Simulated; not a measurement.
# CaF2: pressure series

Take CaF2 in the fluorite structure (space group Fm-3m, No. 225; a = 5.511 Å) as the base.

Cell and atoms are relaxed at each pressure.

Levels (PAW, earlier PAW set): PBE (420 eV, no SOC); PBEsol (420 eV, no spin-orbit coupling).

The base cell above is that of PBE; each level relaxes its own structures.

```tsv
case	lattice parameter a, PBE	lattice parameter a, PBEsol
pressure −2 GPa	5.562 Å	5.464 Å
pressure −1 GPa	5.535 Å	5.442 Å
pressure 3 GPa	5.446 Å	…
pressure 7 GPa	5.373 Å	…
pressure 15 GPa	5.258 Å	5.192 Å
pressure 30 GPa	5.103 Å	…
pressure 50 GPa	4.958 Å	4.912 Å
pressure 75 GPa	4.828 Å	…
pressure 100 GPa	4.728 Å	4.692 Å
```

Task: Some entries are withheld; estimate them.

Result: 
- pressure 3 GPa, lattice parameter a, PBEsol: 5.362 Å
- pressure 7 GPa, lattice parameter a, PBEsol: 5.297 Å
- pressure 30 GPa, lattice parameter a, PBEsol: 5.048 Å
- pressure 75 GPa, lattice parameter a, PBEsol: 4.788 Å

PBE lies above PBEsol in every row, by 0.036 Å to 0.097 Å. They put the cases in the same order.

Load acts through the strain it causes; cell and atoms are relaxed under it. No phonon test of stability was made. Competing high-pressure phases were not computed.
